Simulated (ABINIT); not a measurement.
Input and output of a self-consistent single point for CaGaN (P4/nmm, 6 atoms in the cell) (ABINIT).

Computed with PW91, norm-conserving pseudopotentials (PseudoDojo nc-sr-05 PBE standard, files made for PBE) (plane waves; ABINIT).

```xyz
6
Lattice="3.5118 0.0000 0.0000 0.0000 3.5118 0.0000 0.0000 0.0000 7.4348" Properties=species:S:1:pos:R:3 pbc="T T T"
Ga     0.0000     1.7559     0.6238
Ga     1.7559     0.0000     6.8110
Ca     0.0000     1.7559     4.8349
Ca     1.7559     0.0000     2.6000
N      0.0000     1.7559     2.4535
N      1.7559     0.0000     4.9813
```

Reference input (self-consistent single point, DFT, PBEsol, plane waves, norm-conserving pseudopotentials (PseudoDojo nc-sr-04 PBEsol standard)): pseudos = [Ga.upf, Ca.upf, N.upf]; ecut = 1143 eV; occopt = 6; tsmear = 0.272 eV; ngkpt = 6 6 3; nshiftk = 1; shiftk = 0 0 0; potentials = PseudoDojo nc-sr-04 PBEsol standard; nband = 36; kptopt = 1; nstep = 60; tolvrs = 1e-10. This run's input differs from it in these lines:

```diff
@@ -1,2 +1,2 @@
-# CaGaN, PseudoDojo nc-sr-04 PBEsol standard
+# CaGaN, PseudoDojo nc-sr-05 PBE standard
 pp_dirpath "./"
@@ -20,2 +20,3 @@
 ecut 1143 eV
+ixc -109134
 occopt 6
```

Its files differ too (potentials: PseudoDojo nc-sr-04 PBEsol standard → PseudoDojo nc-sr-05 PBE standard).

Output, abridged:

```
--- !BeginCycle
solver: {iscf: 7, nstep: 60, nline: 4, wfoptalg: 0, }
tolerances: {tolvrs: 1.00E-10, }
...

     iter   Etot(hartree)      deltaE(h)  residm     vres2
 ETOT  1  -244.93704931603    -2.449E+02 3.751E-01 5.900E+04
 ETOT  2  -246.10643157388    -1.169E+00 9.163E-02 1.025E+05
 ETOT  3  -251.30445903428    -5.198E+00 2.686E-02 1.232E+03
 ETOT  4  -251.43812196035    -1.337E-01 2.126E-02 6.488E+02
 ETOT  5  -251.44909060506    -1.097E-02 4.172E-03 5.633E+02
   [... 9 lines left out ...]
 ETOT 15  -251.53299623123    -1.535E-11 8.460E-04 1.922E-08
 ETOT 16  -251.53299623121     1.592E-11 3.566E-04 1.628E-09
 ETOT 17  -251.53299623123    -2.098E-11 5.581E-04 1.327E-10
 ETOT 18  -251.53299623122     1.560E-11 2.781E-04 2.198E-11
 At SCF step   18       vres2   =  2.20E-11 < tolvrs=  1.00E-10 =>converged.

 Cartesian components of stress tensor (hartree/bohr^3)
  sigma(1 1)= -1.62610977E-04  sigma(3 2)=  0.00000000E+00
  sigma(2 2)= -1.62610977E-04  sigma(3 1)=  0.00000000E+00
  sigma(3 3)= -2.42768882E-04  sigma(2 1)=  0.00000000E+00

 ----iterations are completed or convergence reached----

 reduced coordinates (array xred) for    6 atoms
       0.000000000000      0.500000000000      0.083899999997
       0.500000000000      0.000000000000      0.916100000003
       0.000000000000      0.500000000000      0.650300000002
       0.500000000000      0.000000000000      0.349699999998
       0.000000000000      0.500000000000      0.330000000000
       0.500000000000      0.000000000000      0.670000000000
 cartesian forces (eV/Angstrom) at end:
   [... lines left out ...]
 Fermi (or HOMO) energy (hartree) =   0.24537   Average Vxc (hartree)=  -0.40169
   [... lines left out ...]
total_energy        : -2.51532996231219E+02
total_energy_eV     : -6.84456091390362E+03
band_energy         : -1.57577220547578E+01
...

-Cartesian components of stress tensor (GPa)         [Pressure=  5.5703E+00 GPa]
- sigma(1 1)= -4.78417932E+00  sigma(3 2)=  0.00000000E+00
- sigma(2 2)= -4.78417932E+00  sigma(3 1)=  0.00000000E+00
- sigma(3 3)= -7.14250589E+00  sigma(2 1)=  0.00000000E+00

 Calculation completed.
```

The run converged in 18 iterations. Against the reference run the pressure goes from 1.69 to 5.57 GPa and the largest force goes from 0.310 to 0.492 eV/Å.

The starting cell comes from a database of published, mostly measured structures (it also holds non-ambient and calculated ones), without a prior relaxation at this level. Its lattice was rescaled by a random factor within 2.5 % of one. The potentials were made for another functional than the one used. With a pressure of about 6 GPa the cell is away from its equilibrium volume at this level. The run gives no clean gap (levels at the Fermi energy touch, overlap or are partly filled at this smearing), which alone does not show that the compound is a metal.

Cost on one core of a shared machine: roughly 10 min.
